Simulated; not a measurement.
SrVO3 (Pm-3m), the program with PBE, DFPT electron-phonon coupling, linearised Boltzmann equation: Condition of this run: functional PBE, cell relaxed with it. phonon-limited resistivity 15.8 μΩ·cm at 300 K, current-weighted mean free path 9.0 nm, Drude plasma energy 4.12 eV.

**Question.** What Drude relaxation time do resistivity and plasma energy imply?

**Answer.** ω_p = 6.26e15 s⁻¹, so τ = 1/(ε₀ ω_p² ρ) = 18.2 fs, a damping ħ/τ of 36.1 meV.

**Question.** Estimate the resistivity of a 80 nm square wire with diffuse walls from ρ ≈ ρ₀(1 + 3ℓ/4d).

**Answer.** 1 + 0.75 × 9.0/80 = 1.08, so ρ ≈ 17.1 μΩ·cm and a line 1 μm long has 26.8 Ω. The formula is the free-electron limit for d well above ℓ; grain boundaries add to it.

**Question.** What is the classical skin depth at 100 GHz (nonmagnetic, μ₀ = 1.257×10⁻⁶ H/m)?

**Answer.** δ = √(ρ/(π f μ₀)) = 633 nm.

A metal at this level (no band gap). Only scattering by harmonic phonons is included (no impurities, grain boundaries, electron-electron scattering or thermal expansion). Spin-orbit coupling is left out. The run warned that the eigensolver left some states short of its tolerance. Halving the electron mesh (24x24x24) moves the resistivity by up to 1 % at 300 K, the mean free path by up to 8 %. Smearing 0.20 eV; phonons on a 4x4x4 q mesh, which this run doesn't test.

Formula and space group known from diffraction (Crystallography Open Database), not checked to be the room-temperature form: SrVO3 (Pm-3m). Treated as nonmagnetic (a ferromagnetic start lost its moment, other orders weren't tried): SrVO3 (Pm-3m).
